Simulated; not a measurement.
The program is run on YInAu (P-62m, 9 atoms in the cell), and the run fails. The aim is a self-consistent single point with DFT, LDA (PW92), plane waves, default PAW files made with PBE.

Cell that was meant: a = 7.6910 Å, b = 7.6910 Å, c = 3.9070 Å, α = 90.00°, β = 90.00°, γ = 120.00°.

Part of the input:

Input:
```yaml
  pseudopotentials: { kind: paw }
scf:
  occupations: { method: fermi_dirac, width: 0.1 eV }
  max_iter: 4
output:
  forces: true
  eigenvalues: true
```

Output (repeated stretches shortened):

```
SCF iter   1: F=—  HF=-66210.579544 eV  |F-HF|=—  |Δ(HF+E_count)|=         —  Δρ=7.03e-3  dr2=4.72e-2  ethr=1.77e-3  ⟨swp⟩=6.1  Hψ=4340  notcnv=0
all-band conjugate gradients solve this SCF's bands
preconditioner: auto → Kerker (q_TF=auto, 2.536 Å⁻¹)
SCF iter   2: F=—  HF=-66210.572029 eV  |F-HF|=—  |Δ(HF+E_count)|=   7.51e-3  Δρ=3.37e-3  dr2=1.02e-2  ethr=3.66e-5  ⟨swp⟩=4.9  Hψ=7549  notcnv=0
SCF iter   3: F=—  HF=-66210.569197 eV  |F-HF|=—  |Δ(HF+E_count)|=   2.83e-3  Δρ=6.28e-4  dr2=7.25e-4  ethr=7.89e-6  ⟨swp⟩=4.5  Hψ=6173  notcnv=0
SCF iter   4: F=—  HF=-66210.569082 eV  |F-HF|=—  |Δ(HF+E_count)|=   1.14e-4  Δρ=1.68e-4  dr2=8.25e-5  ethr=5.62e-7  ⟨swp⟩=3.5  Hψ=5736  notcnv=0
Error: did not converge after 4 iterations: dr2 = 8.25e-5 (threshold 1.00e-7), under the density mixer `msr1`, which `scf.mixing.algorithm: auto` chose by the deck's other keys (type `scf.mixing.algorithm: msr1` to keep it); raise `scf.max_iter`, which need not help a stalled SCF, or adjust the mixing (`scf.mixing`) or, under a smearing, its width (`scf.occupations.width`, in either direction: another width is another result); this SCF holds its density and magnetisation to the symmetry operations that it keeps, and cannot end on a state that breaks one of them: if the state sought breaks one, re-run with `crystal.symmetry.detect: false`, without `crystal.symmetry.time_reversal: [...]
```

Problem. Find the mistake and give the fix.

Solution. The fault is an iteration limit that is too low. The loop is cut before its threshold is met, so whatever is printed at the end is not self-consistent. To fix it, raise the limit, or leave it to the default. The run ended unconverged after 4 iterations.

The sound input it was made from differs as follows (other fixes are possible):
```diff
-  max_iter: 4
```

With that input, the run converged in 7 iterations: free energy E − TS (on the zero of these files) -66210.5691 eV; Fermi level (on the code's own zero) 14.09 eV; pressure -2.51 GPa; largest force (vector length) 0.914 eV/Å (DFT, LDA (PW92), plane waves, default PAW files made with PBE).

On the sound input: the starting cell comes from a database of published, mostly measured structures (it also holds non-ambient and calculated ones), without a prior relaxation at this level. The program's pressure includes its estimate of the finite-basis (Pulay) stress.
